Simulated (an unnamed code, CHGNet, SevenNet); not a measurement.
## GaSe (P-6m2, No. 187): properties by level of theory

```json
[
 {"level (code)": "CHGNet-r²SCAN", "equilibrium lattice constant a (Å)": "3.780", "lattice parameter c (Å)": "15.970"},
 {"level (code)": "SevenNet-0", "equilibrium lattice constant a (Å)": "3.821", "lattice parameter c (Å)": "17.392"},
 {"level (code)": "SevenNet-l3i5", "equilibrium lattice constant a (Å)": "3.820", "lattice parameter c (Å)": "17.392"},
 {"level (code)": "PBE (unnamed code)", "equilibrium lattice constant a (Å)": "3.815", "lattice parameter c (Å)": "18.153"},
 {"level (code)": "PBE-D3(BJ) (unnamed code)", "equilibrium lattice constant a (Å)": "3.772", "lattice parameter c (Å)": "15.867"},
 {"level (code)": "r²SCAN+rVV10 (unnamed code)", "equilibrium lattice constant a (Å)": "3.755", "lattice parameter c (Å)": "16.067"}
]
```

The unnamed code's density-functional and Hartree–Fock values are scalar-relativistic unless marked +SOC, with PAW data made under PBE.

Static lattice: no zero-point or thermal effects.

The unnamed code is a first-principles code.
